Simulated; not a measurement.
Lattice thermal conductivity of GaAs in the zinc blende structure at 300 K from a three-phonon Boltzmann calculation with natural isotopes (plane waves, PAW). Reference run: PBEsol, third-order constants from a 54-atom supercell out to 5.2 Å, harmonic mesh 6×6×6, k mesh 6×6×6, scattering mesh 15×15×15. Dynamical quadrupoles are not included in the interpolation of the phonons between the solved wave vectors. Unless called populations, κ holds the coherence term between modes besides the Boltzmann populations.

```tsv
run	highest ν (THz)	κ (W/m/K)
PBEsol, reference	8.42	41
LDA	8.59	44
r2SCAN	8.60	…
```

**Question.** Fill in the missing entries.

**Answer.** 
- r2SCAN, κ (W/m/K): 48

The PAW data sets were generated under PBE and serve the other functionals too.

The program is a code for electronic structure.
